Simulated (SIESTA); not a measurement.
Input and output of a self-consistent single point for a (001) slab of Al2Cu (cut from a parent of space group no. 140; 24 atoms in the cell) (SIESTA).

Method of the run: GGA PBE, numerical atomic orbitals DZP, PseudoDojo PBE standard norm-conserving potentials (rewritten from UPF to PSML) (SIESTA).

Input:

```
# files in the folder: Al.psml Cu.psml (PseudoDojo PBE standard)
SystemName  Al2Cu
SystemLabel siesta

NumberOfAtoms                24
NumberOfSpecies              2
%block ChemicalSpeciesLabel
  1 13 Al
  2 29 Cu
%endblock ChemicalSpeciesLabel
LatticeConstant              1.0 Ang
%block LatticeVectors
     6.150471000    0.000000000    0.000000000
     0.000000000    6.150471000    0.000000000
     0.000000000    0.000000000   22.374600000
%endblock LatticeVectors
AtomicCoordinatesFormat      Ang
%block AtomicCoordinatesAndAtomicSpecies
     0.975526205    2.099709295   10.589092694  1
     5.174944795    4.050761705   10.589092694  1
     0.975526205    4.050761705    8.196397720  1
     5.174944795    2.099709295    8.196397720  1
     4.050761705    5.174944795    8.196397720  1
     2.099709295    0.975526205    8.196397720  1
     4.050761705    0.975526205   10.589092694  1
     2.099709295    5.174944795   10.589092694  1
     0.975526205    2.099709295   15.374594517  1
     5.174944795    4.050761705   15.374594517  1
     0.975526205    4.050761705   12.981810044  1
     5.174944795    2.099709295   12.981810044  1
     4.050761705    5.174944795   12.981810044  1
     2.099709295    0.975526205   12.981810044  1
     4.050761705    0.975526205   15.374594517  1
     2.099709295    5.174944795   15.374594517  1
     0.000000000    0.000000000    9.392700458  2
     0.000000000    0.000000000    7.000005483  2
     3.075235500    3.075235500    7.000005483  2
     3.075235500    3.075235500    9.392700458  2
     0.000000000    0.000000000   14.178202280  2
     0.000000000    0.000000000   11.785507306  2
     3.075235500    3.075235500   11.785507306  2
     3.075235500    3.075235500   14.178202280  2
%endblock AtomicCoordinatesAndAtomicSpecies

XC.functional                GGA
XC.authors                   PBE
PAO.BasisSize                DZP
PAO.EnergyShift              0.005 Ry
MeshCutoff                   210 Ry
%block kgrid.MonkhorstPack
    7   0   0  0.0
    0   7   0  0.0
    0   0   1  0.0
%endblock kgrid.MonkhorstPack
OccupationFunction           MP
OccupationMPOrder            0
ElectronicTemperature        1578.21 K
Slab.DipoleCorrection        vacuum

MaxSCFIterations             150
SCF.Mixer.Method             Broyden
SCF.Mixer.Weight             0.2
SCF.Mixer.History            8
SCF.DM.Tolerance             1.0E-04
Diag.ParallelOverK           true
WriteForces                  true
Charge.Mulliken              end
```

Log, with long lists cut:

```
        iscf     Eharris(eV)        E_KS(eV)     FreeEng(eV)     dDmax    Ef(eV) dHmax(eV)
   scf:    1   -35161.866916   -39962.610105   -39962.832574  1.431888 -0.789425235.114502
Dipole moment in unit cell =      -0.0000       0.0000    1618.0488 D
Electric field for dipole correction =     0.000000    -0.000000   -72.019509 eV/Ang/e
   scf:    2    65681.106061    -8826.737234    -8826.754463100.512139-12.787327854.636013
Dipole moment in unit cell =      -0.0000       0.0000     215.7160 D
Electric field for dipole correction =     0.000000    -0.000000    -9.601542 eV/Ang/e
   [... lines left out ...]
   scf:   16   -42275.224697   -42275.224658   -42275.296956  0.000374 -4.022089  0.013719
Dipole moment in unit cell =       0.0000      -0.0000      -0.0580 D
Electric field for dipole correction =    -0.000000     0.000000     0.002582 eV/Ang/e
   scf:   17   -42275.224659   -42275.224662   -42275.296963  0.000200 -4.022908  0.003559
Dipole moment in unit cell =       0.0000      -0.0000      -0.0529 D
Electric field for dipole correction =    -0.000000     0.000000     0.002357 eV/Ang/e
   scf:   18   -42275.224665   -42275.224664   -42275.296964  0.000068 -4.023064  0.000671
SCF Convergence by DM+H criterion
max |DM_out - DM_in|         :     0.0000676230
max |H_out - H_in|      (eV) :     0.0006711725
SCF cycle converged after 18 iterations

Using DM_out to compute the final energy and forces
Dipole moment in unit cell =       0.0000      -0.0000      -0.0529 D
Electric field for dipole correction =    -0.000000     0.000000     0.002357 eV/Ang/e

siesta: E_KS(eV) =           -42275.2247

siesta: E_KS - E_eggbox =    -42275.2247

siesta: Atomic forces (eV/Ang):
     1   -0.091759    0.091760   -0.012530
     2    0.091759   -0.091760   -0.012530
     3   -0.045105   -0.045105   -0.139575
   [... 21 lines left out ...]
   Tot   -0.000000   -0.000000   -0.038935
   Max    0.891126
   Res    0.192577    sqrt( Sum f_i^2 / 3N )
   Max    0.891126    constrained

   [... lines left out ...]
siesta: FreeEng =    -42275.296964
siesta: Cell volume =        846.392936 Ang**3
siesta:         -13.47579424        -13.76406252  kBar
   [... lines left out ...]
    17    -0.060125   19.060125  Cu
    18     0.329564   18.670436  Cu
    19     0.329564   18.670436  Cu
    20    -0.060125   19.060125  Cu
    21     0.162041   18.837959  Cu
    22     0.021347   18.978653  Cu
    23     0.021347   18.978653  Cu
    24     0.162041   18.837959  Cu
 Total     0.000000

siesta: Electric dipole (a.u.)  =    0.000000   -0.000000   -0.020831
siesta: Electric dipole (Debye) =    0.000000   -0.000000   -0.052948
```

The run converged in 18 iterations. For comparison: a first run was changed to give this one (lattice scaled in the plane by 1.015; MeshCutoff: 350 Ry → 210 Ry), and from it to this one the free energy goes up by 6.8 meV/atom and the largest force goes from 0.933 to 0.891 eV/Å.

The starting cell comes from a database of computed structures (which also holds hypothetical and non-ambient phases and stackings), without a prior relaxation at this level. The slab is cut from that crystal, and its faces are unrelaxed. Its lattice was rescaled in the plane by a random factor within 2.5 % of one. For this run, on top of that: lattice scaled in the plane by 1.015. Spin polarisation is off. Values carry the incompleteness of an atom-centred basis.

Cost on one core of a shared machine: roughly 4 min.
